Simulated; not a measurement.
Given:

End structure of the (110) surface of TiAl3 in its 1x1 cell (cut with top plane Al + Ti, bottom plane 2 Al), outermost plane spacing 1.36 Å in the ideal cut:

```
CELL_PARAMETERS angstrom
      5.09608     0.00000     0.00000
      2.19324     4.59998     0.00000
      0.00000     0.00000    26.00000
ATOMIC_POSITIONS crystal
  Al 0.50000 0.00000 0.31984
  Al 0.00000 0.50000 0.31984
  Al 0.00000 0.00000 0.36192
  Ti 0.50000 0.50000 0.36755
  Al 0.00000 0.50000 0.42201
  Al 0.50000 0.00000 0.42201
  Al 0.50000 0.50000 0.47232
  Ti 0.00000 0.00000 0.47421
  Al 0.50000 0.00000 0.52702
  Al 0.00000 0.50000 0.52702
  Al 0.00000 0.00000 0.57809
  Ti 0.50000 0.50000 0.57531
  Al 0.00000 0.50000 0.63409
  Al 0.50000 0.00000 0.63409
  Al 0.50000 0.50000 0.68489
  Ti 0.00000 0.00000 0.67978
```

Model: 16-atom slab, Al12Ti4, 9.5 Å thick at the start (thin: gaps and levels are the slab's own), 8x8x1 mesh, Fermi-Dirac 0.1 eV, dipole correction, all atoms relaxed; symmetry of the start imposed; no spin, no spin-orbit, no U.

**Question.** Predict the work function of the top face from the program with PBE.

**Answer.** 4.06 eV

**Question.** Predict the surface energy (mean of two unlike faces) from PBE.

**Answer.** 1.78 J/m²
